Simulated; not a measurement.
What biaxial strain +2.00 %, plane normal [111], relaxed out of plane does to KMgF3

The parent structure is KMgF$_{3}$ in the cubic perovskite structure (space group Pm-3m, No. 221; a = 4.054 Å). Axes: x, y, z lie along the cube axes.

It is then changed as follows: biaxial strain +2.00 %, plane normal [111], relaxed out of plane (Cartesian); in-plane vectors clamped, the third vector and the atoms free.

Level of theory: PBE, PAW, cutoff 420 eV, no spin-orbit coupling. Γ-centred 8×8×8 mesh, Fermi–Dirac width 0.05 eV.

| quantity | base | changed | shift |
|---|---|---|---|
| space group | Pm-3m (No. 221) | R-3m (No. 166) | – |
| shortest interatomic distance | 2.027 Å | 2.047 Å | +0.020 Å |
| energy relative to the base (free energy F) | 0 meV/atom | +4.4 meV/atom | +4.4 meV/atom |
| pressure (mean of the normal stresses, compression positive) | 0.1 kbar | -17.3 kbar | -17.4 kbar |
| band gap | 6.96 eV | 6.74 eV | -0.22 eV |
| gap character | – | indirect, T → Γ | – |
| smallest direct gap | 7.28 eV | 7.01 eV | -0.27 eV |
| electron mass | 0.52 mₑ (at Γ) | 0.52 mₑ (at Γ) | – |
| out-of-plane strain | – | -1.13 % | – |
| ratio −ε⊥/ε∥ | – | 0.56 | – |
| mean in-plane stress (compression positive) | – | -2.6 GPa | – |

Final structure (turned so that z lies along the plane normal):

```
KMgF3
1.0
    5.84807     0.00000     0.00000
    2.92403     5.06457     0.00000
    2.92403    -1.68819     2.31421
K Mg F
1 1 3
Direct
  0.00000   0.00000   0.00000
  0.00000   0.50000   0.50000
  0.50000   0.00000   0.00000
  0.00000   0.50000   0.00000
  0.50000   0.50000   0.00000
```

Effective masses come from finite differences of ±0.01 Å⁻¹. No phonon test of stability was made. Labels are those of the standard path for the cell's own space group.
